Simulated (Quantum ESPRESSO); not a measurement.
# Input and output of a self-consistent single point for MgTl (Pm-3m, 2 atoms in the cell) (Quantum ESPRESSO)

Method of the run: LDA (PW92), PseudoDojo standard norm-conserving (LDA) pseudopotentials (plane waves; Quantum ESPRESSO).

This input was run:

```fortran
&control
    calculation = 'scf',
    prefix = 'pwscf',
    outdir = './out',
    pseudo_dir = './',
    tprnfor = .true.,
    tstress = .true.,
/
&system
    ibrav = 0,
    nat = 2,
    ntyp = 2,
    ecutwfc = 85,
    occupations = 'smearing',
    smearing = 'gauss',
    degauss = 0.0073499,
/
&electrons
    conv_thr = 1.0e-11,
/
ATOMIC_SPECIES
Mg    24.3050  Mg.upf
Tl   204.3800  Tl.upf
ATOMIC_POSITIONS alat
Mg    0.0000000000    0.0000000000    0.0000000000
Tl    0.5000000000    0.5000000000    0.5000000000
K_POINTS automatic
7 7 7  0 0 0
CELL_PARAMETERS angstrom
   3.6196110000     0.0000000000     0.0000000000
   0.0000000000     3.6196110000     0.0000000000
   0.0000000000     0.0000000000     3.6196110000
```

Log, with long lists cut:

```
     Message from routine setup:
     using ibrav=0 with symmetry is DISCOURAGED, use correct ibrav instead
     G-vector sticks info
     --------------------
     sticks:   dense  smooth     PW     G-vecs:    dense   smooth      PW
     Sum        1265    1265    365                33833    33833    5257

     bravais-lattice index     =            0
     lattice parameter (alat)  =       6.8401  a.u.
     unit-cell volume          =     320.0238 (a.u.)^3
     number of atoms/cell      =            2
     number of atomic types    =            2
     number of electrons       =        23.00
     number of Kohn-Sham states=           16
     kinetic-energy cutoff     =      85.0000  Ry
     charge density cutoff     =     340.0000  Ry
     scf convergence threshold =      1.0E-11
     mixing beta               =       0.7000
     number of iterations used =            8  plain     mixing
     Exchange-correlation= SLA  PW   NOGX NOGC
                           (   1   4   0   0   0   0   0)

     crystal axes: (cart. coord. in units of alat)
               a(1) = (   1.000000   0.000000   0.000000 )
               a(2) = (   0.000000   1.000000   0.000000 )
               a(3) = (   0.000000   0.000000   1.000000 )

     reciprocal axes: (cart. coord. in units 2 pi/alat)
               b(1) = (  1.000000  0.000000  0.000000 )
               b(2) = (  0.000000  1.000000  0.000000 )
               b(3) = (  0.000000  0.000000  1.000000 )

     ./Mg.upf
     Pseudo is Norm-conserving, Zval = 10.0
     Using radial grid of 1510 points,  4 beta functions with:

     ./Tl.upf
     Pseudo is Norm-conserving + core correction, Zval = 13.0
     Using radial grid of 1936 points,  6 beta functions with:

     atomic species   valence    mass     pseudopotential
     Mg               10.00    24.30500     Mg( 1.00)
     Tl               13.00   204.38000     Tl( 1.00)

     48 Sym. Ops., with inversion, found

   Cartesian axes

     site n.     atom                  positions (alat units)
         1        Mg     tau(   1) = (   0.0000000   0.0000000   0.0000000  )
         2        Tl     tau(   2) = (   0.5000000   0.5000000   0.5000000  )

     number of k points=    20  Gaussian smearing, width (Ry)=  0.0073
                       cart. coord. in units 2pi/alat
        k(    1) = (   0.0000000   0.0000000   0.0000000), wk =   0.0058309
        k(    2) = (   0.0000000   0.0000000   0.1428571), wk =   0.0349854
        k(    3) = (   0.0000000   0.0000000   0.2857143), wk =   0.0349854
   [... 17 lines left out ...]

     Dense  grid:    33833 G-vectors     FFT dimensions: (  45,  45,  45)

     Initial potential from superposition of free atoms

     starting charge      22.9957, renormalised to      23.0000

     Self-consistent Calculation

     iteration #  1     ecut=    85.00 Ry     beta= 0.70
     Davidson diagonalization with overlap
     ethr =  1.00E-02,  avg # of iterations =  4.0

     Threshold (ethr) on eigenvalues was too large:
     Diagonalizing with lowered threshold

     Davidson diagonalization with overlap
     ethr =  9.85E-05,  avg # of iterations =  3.5

     total energy              =    -239.92172169 Ry
     estimated scf accuracy    <       0.02306738 Ry

     iteration #  2     ecut=    85.00 Ry     beta= 0.70
     Davidson diagonalization with overlap
     ethr =  1.00E-04,  avg # of iterations =  2.0

     total energy              =    -239.92496603 Ry
     estimated scf accuracy    <       0.00120859 Ry

     iteration #  3     ecut=    85.00 Ry     beta= 0.70
     Davidson diagonalization with overlap
     ethr =  5.25E-06,  avg # of iterations =  3.4

     total energy              =    -239.92523315 Ry
     estimated scf accuracy    <       0.00015301 Ry

   [... 3 blocks of this kind left out ...]

     iteration #  7     ecut=    85.00 Ry     beta= 0.70
     Davidson diagonalization with overlap
     ethr =  1.57E-11,  avg # of iterations =  2.1

     total energy              =    -239.92526565 Ry
     estimated scf accuracy    <          8.6E-11 Ry

     iteration #  8     ecut=    85.00 Ry     beta= 0.70
     Davidson diagonalization with overlap
     ethr =  3.74E-13,  avg # of iterations =  2.2

     End of self-consistent calculation

          k = 0.0000 0.0000 0.0000 (  4169 PWs)   bands (ev):

   -66.6557 -34.0711 -34.0711 -34.0711  -2.3982  -2.3982  -2.0360  -2.0360
    -2.0360  -0.3071  11.8128  11.8128  11.8128  12.7721  14.7931  14.7931

          k = 0.0000 0.0000 0.1429 (  4236 PWs)   bands (ev):

   -66.6556 -34.0718 -34.0711 -34.0711  -2.3915  -2.3420  -2.0617  -2.0617
    -2.0333  -0.0662   9.4824  12.0845  12.0845  13.6030  14.9028  16.8422

   [... 18 blocks of this kind left out ...]

     the Fermi energy is     9.2651 ev

!    total energy              =    -239.92526565 Ry
     estimated scf accuracy    <          1.7E-12 Ry
     smearing contrib. (-TS)   =      -0.00011261 Ry
     internal energy E=F+TS    =    -239.92515305 Ry

     The total energy is F=E-TS. E is the sum of the following terms:
     one-electron contribution =    -105.69403621 Ry
     hartree contribution      =      61.12923079 Ry
     xc contribution           =     -53.29515217 Ry
     ewald contribution        =    -142.06519547 Ry

     convergence has been achieved in   8 iterations

     Forces acting on atoms (cartesian axes, Ry/au):

     atom    1 type  1   force =     0.00000000    0.00000000    0.00000000
     atom    2 type  2   force =     0.00000000    0.00000000    0.00000000

     Total force =     0.000000     Total SCF correction =     0.000000

          total   stress  (Ry/bohr**3)                   (kbar)     P=      -24.62
  -0.00016736   0.00000000   0.00000000          -24.62        0.00        0.00
   0.00000000  -0.00016736   0.00000000            0.00      -24.62        0.00
   0.00000000   0.00000000  -0.00016736            0.00        0.00      -24.62

   JOB DONE.
```

The run converged in 8 iterations.

The starting cell comes from a database of computed structures (which also holds hypothetical and non-ambient phases and stackings), without a prior relaxation at this level. Its lattice was rescaled by up to half a per cent.
